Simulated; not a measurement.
Take Fe in the bcc (W type) structure (space group Im-3m, No. 229; a = 2.832 Å; ferromagnetic) as the base.

(Cell as relaxed with PBE.)

Levels (PAW): PBE (420 eV, spin-orbit coupling left out); r2SCAN (500 eV, no spin-orbit coupling).

Each level relaxes its own structure.

```tsv
quantity	PBE	r2SCAN
volume per atom	11.35 Å³	___
lattice parameter a	2.832 Å	___
band gap	zero	___
magnetic state	ferromagnetic	___
largest site moment	2.22 μB	___
```

**Question.** Predict the r2SCAN column.

**Answer.** 
- volume per atom, r2SCAN: 11.75 Å³
- lattice parameter a, r2SCAN: 2.865 Å
- band gap, r2SCAN: zero
- magnetic state, r2SCAN: ferromagnetic
- largest site moment, r2SCAN: 2.79 μB

PBE's volume per atom lies 0.40 Å³ below r2SCAN's (3.4 %); PBE's lattice parameter a lies 0.033 Å below r2SCAN's (1.1 %); PBE's largest site moment lies 0.57 μB below r2SCAN's; the two agree on the band gap and magnetic state. Neither level is exact; r2SCAN is the comparison here, not a measurement.

Other magnetic orders, which the real material may have, were not ruled out. Stability against distortions was not tested.
